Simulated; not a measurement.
Step 1 of the relaxation of Cl on the Ir site in fcc Ir, charge 0: positions (Å) and forces (eV/Å). These are PBE, PAW (plane waves to 420 eV) values and carry that method's errors. 6×6×6 shifted k-points, no spin polarisation. The relaxation began from host sites. No random moves were made, so the site's symmetry is held.

```
32
Lattice="7.7420 0.0000 0.0000 0.0000 7.7420 0.0000 0.0000 0.0000 7.7420" Properties=species:S:1:pos:R:3:forces:R:3 pbc="T T T"
Cl     0.0000     0.0000     0.0000    0.0000    0.0000    0.0000
Ir     0.0000     1.9355     1.9355    0.0000    0.6304    0.6304
Ir     1.9355     0.0000     1.9355    0.6304    0.0000    0.6304
Ir     1.9355     1.9355     0.0000    0.6304    0.6304    0.0000
Ir     0.0000     0.0000     3.8710    0.0000    0.0000    0.0000
Ir     0.0000     1.9355     5.8065    0.0000    0.6304   -0.6304
Ir     1.9355     0.0000     5.8065    0.6304    0.0000   -0.6304
Ir     1.9355     1.9355     3.8710    0.0767    0.0767    0.0000
Ir     0.0000     3.8710     0.0000    0.0000    0.0000    0.0000
Ir     0.0000     5.8065     1.9355    0.0000   -0.6304    0.6304
Ir     1.9355     3.8710     1.9355    0.0767    0.0000    0.0767
Ir     1.9355     5.8065     0.0000    0.6304   -0.6304    0.0000
Ir     0.0000     3.8710     3.8710    0.0000    0.0000    0.0000
Ir     0.0000     5.8065     5.8065    0.0000   -0.6304   -0.6304
Ir     1.9355     3.8710     5.8065    0.0767    0.0000   -0.0767
Ir     1.9355     5.8065     3.8710    0.0767   -0.0767    0.0000
Ir     3.8710     0.0000     0.0000    0.0000    0.0000    0.0000
Ir     3.8710     1.9355     1.9355    0.0000    0.0767    0.0767
Ir     5.8065     0.0000     1.9355   -0.6304    0.0000    0.6304
Ir     5.8065     1.9355     0.0000   -0.6304    0.6304    0.0000
Ir     3.8710     0.0000     3.8710    0.0000    0.0000    0.0000
Ir     3.8710     1.9355     5.8065    0.0000    0.0767   -0.0767
Ir     5.8065     0.0000     5.8065   -0.6304    0.0000   -0.6304
Ir     5.8065     1.9355     3.8710   -0.0767    0.0767    0.0000
Ir     3.8710     3.8710     0.0000    0.0000    0.0000    0.0000
Ir     3.8710     5.8065     1.9355    0.0000   -0.0767    0.0767
Ir     5.8065     3.8710     1.9355   -0.0767    0.0000    0.0767
Ir     5.8065     5.8065     0.0000   -0.6304   -0.6304    0.0000
Ir     3.8710     3.8710     3.8710    0.0000    0.0000    0.0000
Ir     3.8710     5.8065     5.8065    0.0000   -0.0767   -0.0767
Ir     5.8065     3.8710     5.8065   -0.0767    0.0000   -0.0767
Ir     5.8065     5.8065     3.8710   -0.0767   -0.0767    0.0000
```

The cell's energy here lies 0.27 eV above the relaxed end, reached after 5 steps.
